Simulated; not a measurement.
**Worked sum: energy of the reaction between neutral defects in SiC (4H, P6₃mc)**

Consider the energy of the reaction between neutral defects in SiC (4H, P6₃mc). Reaction: cell B + Si (diamond) → cell A. Negative: the products are lower in energy.

A: a supercell of 72 sites of SiC (4H, P6₃mc) with Sc off the lattice sites (6 C at 2.11–2.40 Å and 6 Si at 2.27–2.49 Å); an odd number of electrons; spin state with PBE: no moments.

B: a supercell of 72 sites of SiC (4H, P6₃mc) with Sc on a Si site (4 C at 2.11 Å); an odd number of electrons; spin state with PBE: net moment 1.0 μB a cell.

The program with PAW potentials; structures come from PBE relaxations, nuclei static, no net charge. The program runs with its PAW set soft_1. Other levels take these structures. The lattices are those relaxed with PBE, so at other levels the solids can be strained, which adds to the spread. Larger cells are relaxed from a start prepared with the learned potential CHGNet, on a coarser mesh till forces fall under 0.03 eV/Å, which some starts already meet. A dispersion term (D3(BJ), or D4 for r2SCAN) was computed beside these levels and is taken off wherever the name lacks it. Space groups of crystals are read within 0.01 Å. Spin states are those reached from the starting moments, not proven ground states. Cell B has symmetry P3m1 within 0.02 Å and got no random move, so less symmetric positions, which may lie lower, weren't tried.

Total energies of the cells in eV, at zero smearing width. They compare only within one column; the weights balance every element.

```csv
cell,atoms,weight,PBE,PBE+D3(BJ)
A: SiC:Sc_i,73,+1,-34065.72489,-34088.14047
B: SiC:Sc_Si,72,−1,-33434.98931,-33456.54990
Si (diamond),2,−1/2,-1271.62301,-1272.23847
```

PBE: (-34065.72489) − (-33434.98931) − 1/2 × (-1271.62301) = 5.076 eV.

PBE+D3(BJ): (-34088.14047) − (-33456.54990) − 1/2 × (-1272.23847) = 4.529 eV.

What follows from the PBE value: Per mole of the reaction as written, 5.076 eV × 96.485 = 489.8 kJ.
